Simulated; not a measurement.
Start from MoTe2 in the 2H-MoS2 type structure (space group P6_3/mmc, No. 194; a = 3.497 Å, c = 13.696 Å; layered, stacked along the Cartesian z axis).

Perturbation: a free-standing slab of 1 layer (3 atoms, 3 a layer) is cut normal to the stacking axis, with 15 Å of vacuum and the in-plane cell relaxed.

Levels (PAW): PBE-D3(BJ) (420 eV, scalar-relativistic without spin-orbit coupling); r2SCAN (500 eV, no spin-orbit coupling); HSE06 (420 eV, without spin-orbit coupling); PBE+SOC (420 eV, spin-orbit coupling included).

At the geometry relaxed with PBE-D3(BJ), these levels gave the following band gaps, in shuffled order: (a) 1.05 eV, (b) 1.27 eV, (c) 1.19 eV, (d) 1.63 eV.

Match each gap to its level.

(a) PBE+SOC; (b) r2SCAN; (c) PBE-D3(BJ); (d) HSE06.

Single points use the geometry relaxed with PBE-D3(BJ). HSE06 was sampled on its mesh, a few special points and the semilocal edge points, so its gap is an upper bound. Differences between runs with and without spin-orbit coupling are approximate. With Te present, leaving out spin-orbit coupling can change the band edges. No phonon test of stability was made. The D3 term's C6 switches between coordination references near this geometry, which can add small steps to energies.
